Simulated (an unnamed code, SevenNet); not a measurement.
For BaMg2Sb2 (P-3m1, No. 164, 5 atoms in the cell; start mp-9567), the machine-learned potential SevenNet-0 (trained on PBE and PBE+U data) gives:

lattice parameter a: 4.801 Å
c axis length: 8.313 Å
enthalpy of formation: -0.791 eV/atom

**Question.** What does PBEsol in the unnamed code (plane waves, PAW) give for the same quantities?

**Answer.** 
- lattice constant a: 4.757 Å (decreases by 0.9 %)
- lattice parameter c: 8.058 Å (shrinks by 3.1 %)
- formation enthalpy: -0.789 eV/atom (moves by +0.002 eV/atom)

Changes are worked out from the printed values.

Unless a cell is named, each level is at its own relaxed cell (SevenNet-0 33.19, PBEsol 31.58 Å³/atom).

Levels without +SOC leave out spin–orbit coupling, which shifts energies and cells of such heavy elements.

Caveats: the relaxation could not lower the start's symmetry, so the cell can be a saddle point above a distorted one (SevenNet-0, PBEsol). The unnamed code's density-functional and Hartree–Fock values are scalar-relativistic unless marked +SOC, with PAW data made under PBE.

A start named mp-… is a Materials Project structure, which need not be a measured phase.

The unnamed code is a quantum-chemistry and plane-wave program.
